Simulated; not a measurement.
A geometry from early in the relaxation of S on the 1x1 (0001) surface of hcp Ti, one in a 2x2 cell, started at the site 'bridge Ti-Ti (span 2.9 Å)'.

```xyz
17
Lattice="5.8773 0.0000 0.0000 -2.9386 5.0899 0.0000 0.0000 0.0000 26.0000" Properties=species:S:1:pos:R:3 pbc="T T T"
Ti     1.4693     0.8483     9.6168
Ti     0.0000     3.3933     9.6168
Ti     4.4080     0.8483     9.6168
Ti     2.9386     3.3933     9.6168
Ti     0.0000     1.6966    11.7793
Ti    -1.4693     4.2416    11.7793
Ti     2.9386     1.6966    11.7793
Ti     1.4693     4.2416    11.7793
Ti     1.4716     0.8496    14.2228
Ti     0.0027     3.3948    14.2081
Ti     4.4044     0.8441    14.2244
Ti     2.9332     3.3922    14.2244
Ti     0.0047     1.7090    16.4516
Ti    -1.4563     4.2394    16.4516
Ti     2.9261     1.6894    16.4180
Ti     1.4697     4.2418    16.4086
S      0.7325     0.4229    18.4884
```

Model: 17-atom slab, 6.8 Å thick at the start under the adsorbate (thin: gaps and levels are the slab's own), 6x6x1 mesh, Fermi-Dirac 0.1 eV, dipole correction, one frame; symmetry of the start imposed; no spin, no spin-orbit, no U, no dispersion correction.

Task: Which of the free atoms feel forces over three tenths of the largest with PBE, and what are they? Held atoms (counted from 1): 1, 2, 3, 4, 5, 6, 7, 8.

Result: 

```tsv
atom	Fx (eV/Å)	Fy	Fz
S17	-0.01	-0.01	-2.50
Ti13	0.15	-0.04	0.90
Ti14	0.04	0.15	0.90
```
